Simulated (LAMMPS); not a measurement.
Size series of Si (diamond structure), shape film, axis or normal [111]: energies at 0 K of the shapes as cut and relaxed, without annealing.

Model: classical MD, pair style tersoff, file SiC_1994.tersoff; code LAMMPS.

| atoms | energy above bulk |
|---|---|
| 384 | 0.313 eV/atom |
| 768 | 0.158 eV/atom |
| 1152 | 0.106 eV/atom |

The films differ in thickness: each has 128 three-coordinated surface atoms over its two faces, and all its other atoms are four-coordinated.
